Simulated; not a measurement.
```xyz
32
Lattice="4.0503 0.0000 0.0000 0.0000 6.6741 0.0000 0.0000 0.0000 27.9628" Properties=species:S:1:pos:R:3 pbc="T T T"
Ga     0.0000     0.0124    -0.0007
As     0.0000     2.5129    -0.0035
Ga     2.0251     3.3495     1.1708
As     2.0251     5.8499     1.1737
Al     2.0251     0.0110     3.5055
As     2.0251     2.5038     3.5110
Al     0.0000     3.3459     4.6680
As     0.0000     5.8395     4.6627
Al     0.0000     0.0049     6.9959
As     0.0000     2.5006     7.0004
Al     2.0251     3.3417     8.1628
As     2.0251     5.8373     8.1574
Al     2.0251     0.0045    10.4894
As     2.0251     2.5001    10.4949
Al     0.0000     3.3416    11.6564
As     0.0000     5.8372    11.6509
Al     0.0000     0.0046    13.9829
As     0.0000     2.5002    13.9885
Al     2.0251     3.3416    15.1500
As     2.0251     5.8372    15.1445
Al     2.0251     0.0045    17.4765
As     2.0251     2.5002    17.4820
Al     0.0000     3.3416    18.6435
As     0.0000     5.8372    18.6380
Al     0.0000     0.0046    20.9701
As     0.0000     2.5003    20.9756
Al     2.0251     3.3420    22.1370
As     2.0251     5.8376    22.1326
Al     2.0251     0.0089    24.4649
As     2.0251     2.5024    24.4702
Al     0.0000     3.3480    25.6274
As     0.0000     5.8409    25.6219
```

Method: PBE (plane waves to 420 eV, PAW). No spin–orbit coupling; PBE gaps are too small against experiment. Its k-point mesh 8×5×1, Fermi–Dirac width 0.01 eV.

**Question.** This cell holds two materials in layers. Name them, and give its gap.

**Answer.** A (10-10) superlattice of 1 layers of GaAs and 7 of AlAs (both in the wurtzite type), in-plane lattice that of GaAs; the cell holds Ga2As16Al14 (GaAs and AlAs held in this type, which need not be the stable form).
- strain of bulk AlAs held on this lattice, in plane and along the normal = +0.20 and +0.47 %, then -0.18 %
- PBE gap of the superlattice over the mesh and listed points off it = 1.41 eV
